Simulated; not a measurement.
Cells marked so need not be the phases stable at ambient conditions, and some may be hypothetical.

By PBEsol, each system below comes out a metal.

G/A = (e²/h) × open channels of both spins per area, as a mean over 0.1 eV about the Fermi level, without spin-orbit coupling, for the cells as given.

A. ScCu (Pm-3m, CsCl type, not sure to be the ambient phase, 2 atoms a cell, 17.0 Å³ an atom, -3 GPa at this level), current normal to (001)
B. Hf2Si (I4/mcm, not sure to be the ambient phase, 6 atoms a cell, 18.5 Å³ an atom, -2 GPa at this level), current normal to (110)
C. TiPd (Pm-3m, CsCl type, not sure to be the ambient phase, 2 atoms a cell, 16.0 Å³ an atom, -6 GPa at this level), current normal to (111)
D. ZnRh (Pm-3m, CsCl type, not sure to be the ambient phase, 2 atoms a cell, 13.4 Å³ an atom, -3 GPa at this level), current normal to (001)

Q: Put the candidates in order of ballistic conductance per area, lowest first, for the program with PBEsol.

A: B (0.28 × 10¹⁵ S/m²), A (0.71 × 10¹⁵ S/m²), D (1.0 × 10¹⁵ S/m²), C (1.5 × 10¹⁵ S/m²)
